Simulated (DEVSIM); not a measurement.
System: Mo/ZrO2/n-Ge capacitor, at 300 K.

Layer 1 from the left is ZrO2, thickness (nm) 1.40. Layer 2 from the left is Ge, thickness (nm) 14000, Nd (cm⁻³) 1.7e15.

Metal gate on the left, work function 4.6 eV. Fixed charge at the semiconductor interface 4.2e11 cm⁻² (in units of +e); no interface traps.

The device is made up for the run: typed textbook-type constants, with dimensions and the other settings drawn at random. Values at 300 K.

ZrO2: gap (eV) 5.7, affinity (eV) 2.6, permittivity 25. Ge: gap (eV) 0.664, affinity (eV) 4, permittivity 16, Nc (cm⁻³) 1.04e19, Nv (cm⁻³) 6e18.

Model (solved in DEVSIM): 1D Poisson equation in equilibrium, Boltzmann statistics, complete ionisation; no quantum confinement or tunnelling. Metal contacts follow the ideal Schottky-Mott rule: no Fermi-level pinning, no interface dipoles.

Question: What does the simulation give for the flat-band voltage, the minimum of the low-frequency capacitance, the threshold voltage (band bending 2φF)?

Answer: flat-band voltage 0.37 V; minimum of the low-frequency capacitance 0.0400 μF/cm²; threshold voltage (band bending 2φF) 0.14 V.
